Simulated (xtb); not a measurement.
xtb 6.7.1, GFN2-xTB: V(NH)(F)(NMe2)2 (C[N](C)[V](=[NH])([F])[N](C)C), 22 atoms. The geometry is a generated start, not checked to be a minimum at this level.

run flags: --grad
method: GFN2-xTB
--acc: 1 (default)
--etemp (K): 300 (default)
basis functions: 55
valence electrons: 56

```xyz
22

V      0.7622    -0.7704     0.1444
N      1.5591    -1.0922    -1.1945
H      2.1555    -1.4142    -1.9545
F      1.2534    -1.6381     1.5357
N     -0.9130    -1.0705    -0.2843
C     -1.8450    -1.1221     0.8094
C     -1.5520    -1.3603    -1.5387
H     -2.5749    -0.2974     0.7598
H     -2.4098    -2.0673     0.7901
H     -1.3193    -1.0731     1.7678
H     -1.8847    -2.4093    -1.5807
H     -2.4379    -0.7211    -1.6822
H     -0.8464    -1.1748    -2.3498
N      1.0491     0.9515     0.3631
C      0.3186     1.6383     1.3927
C      1.9058     1.8545    -0.3603
H      1.0006     2.2228     2.0306
H     -0.4187     2.3380     0.9667
H     -0.2048     0.9251     2.0341
H      1.3206     2.6558    -0.8340
H      2.6358     2.3238     0.3147
H      2.4457     1.3010    -1.1301
```

Charge 0 and multiplicity 1 are set for this test and not shown to be the ground state.

One run each on 1 thread. Values of broydamp tried: 0.02, 0.05, 0.1, 0.2, 0.4 (default), 0.6, 0.8, 1.

**Question.** Which value of broydamp needs the fewest SCC iterations, and what happens away from it?

**Answer.** Fewest SCC iterations, within one of each other: 0.1 with 17, 0.2 with 17. The count rises to 32 at 0.02. All converge to one solution.

```tsv
broydamp	SCC iterations	end
0.02	32	same solution
0.05	23	same solution
0.1	17	same solution
0.2	17	same solution
0.4 (default)	22	same solution
0.6	22	same solution
0.8	24	same solution
1	24	same solution
```
